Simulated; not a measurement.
Bader charge (e) of the atoms of the slab's upper half, from the top down, for a constructed model of the (0001) surface of hcp Mg, a layer of Ti in place of the second plane (bottom of the slab: a bare face, its two planes held).

Computed with PBE (plane waves to 420 eV, PAW).

Slab: 6 atoms, 13.2 Å thick at the start; k 13x13x1, smearing 0.1 eV, dipole-corrected; 2 atoms held, the rest relaxed; held to the start's symmetry, so lower structures may exist; no spin, no spin-orbit, no U. It is one candidate, not shown to be the stable structure of the face.

```json
[
 {"atom": "Mg6", "depth (Å)": "0.00", "Bader charge (e)": "0.60"},
 {"atom": "Ti5", "depth (Å)": "2.34", "Bader charge (e)": "-1.03"},
 {"atom": "Mg4", "depth (Å)": "4.78", "Bader charge (e)": "0.58"}
]
```
